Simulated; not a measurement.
Output of an unnamed-code run (abridged):

```
WARN dft: RAYON_NUM_THREADS=1 ignored (pool sized by the plan → 1); use --threads N
Pseudopotentials: kind: paw
Pseudopotential: Tl, paw, valence charge 13
Pseudopotential: Cl, paw, valence charge 7
Crystal: 2 atoms, lattice volume = 56.115 Å³
Basis set: ecut = 420 eV, 1045 PW (Γ), exchange–correlation on 54×54×54 points (8 copies of the dense FFT grid, shifted against one another)
Bands: 14, of which v1, the nominal top of the filled ones, is band 10 counted from 1 (9 counted from 0)
Symmetry: 8 space group operations
Space group: P4mm (ITA 99), of the structure as read, at distance tolerance 3.8e-5 Å
k-points: 40 of 343 (time reversal used)
PAW frozen core: Tl, regenerated for the run's functional, and the local potential with it
PAW frozen core: Cl, regenerated for the run's functional, and the local potential with it
Initial density: superposition of atomic densities (neutral atoms: chi_scale 0, normalization atom), corrected by the library's trained network
Initial wavefunctions: pseudopotential atomic-orbital guess
Eigensolver: davidson
Functional: x = pbesol(κ = 0.804, μ = 0.12345679012345678), c = pbesol(β = 0.046)
SCF iter   1: F=—  HF=-12358.325459 eV  |F-HF|=—  |Δ(HF+E_count)|=         —  Δρ=4.60e-3  dr2=2.08e-2  ethr=1.77e-3  ⟨swp⟩=6.0  Hψ=3132  notcnv=0
all-band conjugate gradients solve this SCF's bands
preconditioner: auto → none
SCF iter   2: F=—  HF=-12358.317041 eV  |F-HF|=—  |Δ(HF+E_count)|=   8.42e-3  Δρ=1.39e-3  dr2=1.01e-3  ethr=1.04e-4  ⟨swp⟩=2.1  Hψ=1251  notcnv=0
SCF iter   3: F=—  HF=-12358.316804 eV  |F-HF|=—  |Δ(HF+E_count)|=   2.36e-4  Δρ=5.72e-4  dr2=1.38e-4  ethr=5.05e-6  ⟨swp⟩=2.7  Hψ=960  notcnv=0
SCF iter   4: F=—  HF=-12358.316814 eV  |F-HF|=—  |Δ(HF+E_count)|=   9.86e-6  Δρ=1.77e-4  dr2=1.21e-5  ethr=6.89e-7  ⟨swp⟩=2.0  Hψ=783  notcnv=0
SCF iter   5: F=—  HF=-12358.316823 eV  |F-HF|=—  |Δ(HF+E_count)|=   9.09e-6  Δρ=1.77e-5  dr2=1.17e-7  ethr=6.03e-8  ⟨swp⟩=2.7  Hψ=911  notcnv=0
SCF iter   6: F=-12358.316823 eV  HF=-12358.316823 eV  |F-HF|=4.52e-9  |Δ(HF+E_count)|=   1.27e-7  Δρ=3.76e-6  dr2=1.23e-8  ethr=5.00e-10  ⟨swp⟩=4.4  Hψ=2075  notcnv=0
SCF 1 converged in 6 iterations: F = -12358.316823 eV  dr2 = 1.23e-8
SCF converged after 6 iterations
Free energy (F): -12358.316823 eV
Harris-Foulkes:  -12358.316823 eV  (|F-HF|=4.52e-9)
Internal energy: -12358.316823 eV  (E = F + TS)
E sigma→0 (E₀):  -12358.316823 eV
Fermi energy:    6.179713 eV
--- Per-component energies (eV) ---
  E_band       = -39.998542
  E_kinetic    = 491.311727
  E_local      = -1189.005317  (includes V_loc(G=0)·N_el)
  E_nonlocal   = 348.858281
  E_hartree    = 419.562221
  E_xc         = -334.733456
  E_vxc        = -263.163382  (∫ρ·V_xc dr)
  E_paw        = -10656.865555  (= ΣΔE_a)
  E_vpaw       = -267.125459  (= ΣTr[D̂ρ^β])
  E_aug_tail   = 0.000129  (compensation charges beyond the density's cutoff)
  E_ewald      = -1437.561550
  E_core_change = 0.116697  (= ΣΔE_core)
  E_smearing   = -0.000000  (= −TS)
  E_closure    = 0.000000  (closes the sum)
  Σ components = -12358.316823   (vs F -12358.316823, Δ=0.00e0)
--- Forces (eV/Å), atoms counted from 1 ---
  atom   1  Tl    -0.00000000     0.00000000    -0.00348013
  atom   2  Cl     0.00000000     0.00000000     0.00337605
  max |Σ_I F_I| component: 1.04e-4 eV/Å
--- Stress (GPa, compression-positive) ---
       -1.237931       0.000000      -0.000000
        0.000000      -1.237931       0.000000
       -0.000000       0.000000      -1.230749
  P = ⅓ Tr σ = -1.2355 GPa (-12.355 kbar)
  The stress holds the Pulay correction. Without it, at fixed plane waves, as pw.x and ABINIT print it: P = -1.2557 GPa
--- Band table (eV; the first three rows and the last of 40) ---
  k-point 0: bands = ["-8.6464", "-4.7661", "-4.7657", "-4.5148", "-4.5148", "-4.5144", "0.5210", "3.5876", "3.5876", "3.5917", "12.6251", "12.7604", "12.9180", "12.9180"]
  k-point 1: bands = ["-8.5996", "-4.7629", "-4.7319", "-4.5310", "-4.5310", "-4.5130", "0.3353", "3.6667", "3.6667", "3.7569", "11.0289", "12.6698", "12.6698", "12.8822"]
  k-point 2: bands = ["-8.4902", "-4.7564", "-4.6579", "-4.5668", "-4.5668", "-4.5097", "-0.0550", "3.8527", "3.8527", "4.2507", "8.9870", "12.1159", "12.1159", "13.2199"]
  k-point 39: bands = ["-8.1024", "-4.6943", "-4.6942", "-4.6671", "-4.4566", "-4.4562", "2.4548", "3.0604", "3.0644", "3.1917", "7.7853", "7.7933", "8.3426", "17.0915"]
```

The structure:

```xyz
2
Lattice="3.8285 0.0000 0.0000 0.0000 3.8285 0.0000 0.0000 0.0000 3.8285" Properties=species:S:1:pos:R:3 pbc="T T T"
Tl     0.0000     0.0000     0.0500
Cl     1.9142     1.9142     1.9142
```

What input produced this log?

Other spellings and defaults could give the same log, and not every line can be read from it. The input that was run (DFT, PBEsol, plane waves, default PAW files made with PBE):

Unnamed-code input:
```yaml
crystal:
  lattice:
    - [3.828480, 0.000000, 0.000000]
    - [0.000000, 3.828480, 0.000000]
    - [0.000000, 0.000000, 3.828480]
  atoms:
    - { symbol: Tl, position: [0.000000, 0.000000, 0.013060] }
    - { symbol: Cl, position: [0.500000, 0.500000, 0.500000] }
basis:
  ecutwfc: 420.0
kpoints:
  mp_grid:
    grid: [7, 7, 7]
hamiltonian:
  xc: pbesol
  pseudopotentials:
    kind: paw
scf:
  occupations:
    method: fermi_dirac
    width: 0.05
output:
  forces: true
  eigenvalues: true
  stress: true
```

The starting cell has typed, rounded lattice constants, without a prior relaxation at this level. Its lattice was rescaled by up to half a per cent. One atom was moved a little off its site on purpose. Spin-orbit coupling is off. The unnamed code's pressure includes its estimate of the finite-basis (Pulay) stress.

The unnamed code is a program for electronic structure.
